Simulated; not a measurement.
(AlN)7/(GaN)7 zinc blende (110) superlattice on GaN (AlN and GaN held in this type, which need not be the stable form), space group Pmm2.

```
CELL_PARAMETERS angstrom
      3.21633     0.00000     0.00000
      0.00000     4.54853     0.00000
      0.00000     0.00000    21.99980
ATOMIC_POSITIONS crystal
  Al 0.00000 0.00029 0.99880
  N  0.50000 0.23974 0.99973
  Al 0.50000 0.49869 0.06856
  N  0.00000 0.74302 0.06830
  Al 0.00000 0.99791 0.13824
  N  0.50000 0.24325 0.13832
  Al 0.50000 0.49771 0.20811
  N  0.00000 0.74326 0.20811
  Al 0.00000 0.99791 0.27797
  N  0.50000 0.24325 0.27790
  Al 0.50000 0.49869 0.34766
  N  0.00000 0.74302 0.34791
  Al 0.00000 0.00029 0.41741
  N  0.50000 0.23974 0.41648
  Ga 0.50000 0.50233 0.48874
  N  0.00000 0.75721 0.48800
  Ga 0.00000 0.00363 0.56180
  N  0.50000 0.25470 0.56207
  Ga 0.50000 0.50452 0.63504
  N  0.00000 0.75460 0.63499
  Ga 0.00000 0.00468 0.70811
  N  0.50000 0.25458 0.70811
  Ga 0.50000 0.50452 0.78117
  N  0.00000 0.75460 0.78123
  Ga 0.00000 0.00363 0.85441
  N  0.50000 0.25470 0.85415
  Ga 0.50000 0.50233 0.92747
  N  0.00000 0.75721 0.92821
```

Level of theory: PBE (plane waves to 420 eV, PAW). Spin–orbit coupling is left out; PBE gaps are too small against experiment. Its k-point mesh 7×5×1, Fermi–Dirac width 0.01 eV.

List the levels next to the gap at Γ of this cell's own (folded) zone, from the top of the valence band (the table ends after a fixed count of bands, which can cut a degenerate set).


| band | E − E_v (eV) |
|---|---|
| v4 | -0.168 |
| v3 | -0.151 |
| v2 | -0.135 |
| v1 | 0.000 |
| c1 | 2.005 |
| c2 | 2.862 |
| c3 | 3.048 |
| c4 | 3.322 |
